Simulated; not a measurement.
**Mg2Sn, response to strain**

Base system: Mg$_{2}$Sn (space group Fm-3m, No. 225; relaxed with 0.1 eV smearing).

```yaml
crystal:
  lattice:
    - [0.00000, 3.40879, 3.40879]
    - [3.40879, 0.00000, 3.40879]
    - [3.40879, 3.40879, 0.00000]
  atoms:
    - { symbol: Mg, position: [0.25000, 0.25000, 0.25000] }
    - { symbol: Mg, position: [0.75000, 0.75000, 0.75000] }
    - { symbol: Sn, position: [0.00000, 0.00000, 0.00000] }
```

Cartesian axes are those of the cell as printed.

Strains are applied to the cell and any free atomic positions relax; under biaxial strain the out-of-plane vector relaxes too.

Computed with PBE, without spin-orbit coupling.

Notes on the quantities. energy relative to the base: free energy F.

| biaxial strain, plane normal [111], relaxed out of plane (%) | energy relative to the base (meV/atom) |
|---|---|
| 0 | 0.0 |
| 0.42 | 0.3 |
| 0.83 | ? |
| 1.25 | 2.2 |
| 1.67 | 3.9 |
| 2.08 | 6.0 |
| 2.5 | 8.6 |

Task: Fit ΔE = Aε² + Bε³ (ε in %) to the rows shown and predict the withheld row.

Result: Least squares on the printed values gives A = 1.45 and B = -0.028 meV/atom (largest residual 0.0 meV/atom); this predicts 1.0 meV/atom, and the run gives 1.0 meV/atom, in agreement.

Stability against distortions was not tested.
